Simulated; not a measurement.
Data:

```xyz
6
Lattice="3.5837 0.0000 0.0000 0.0000 3.5837 0.0000 0.0000 0.0000 20.1551" Properties=species:S:1:pos:R:3 pbc="T T T"
Mg     2.6878     0.8959     7.5651
S      0.8959    -0.8959     7.3860
Mg     4.4797    -0.8959    10.0776
S      2.6878    -2.6878    10.0776
Mg     6.2716    -2.6878    12.5900
S      4.4797    -4.4797    12.7691
```

No spin polarisation.

Computed with Kohn–Sham DFT with the PBE-D3(BJ) functional, run with PAW and 420 eV plane waves, no spin-orbit coupling. Γ-centred 9×9×1 mesh, Fermi–Dirac width 0.05 eV. The cell is a slab with vacuum along z.

Predict the electron mass and gap character.


- Electron mass (in plane) = 0.38 mₑ (at M)
- Gap character = indirect, Γ–X (55 % along) → M

Masses are band curvatures over ±0.01 Å⁻¹ around the edge. No phonon test of stability was made. The cell was made from MgS in the rock salt structure (space group Fm-3m, No. 225) by this change: a free-standing slab of 3 layers (6 atoms, 2 a layer) is cut normal to the stacking axis, with 15 Å of vacuum and the in-plane cell relaxed.
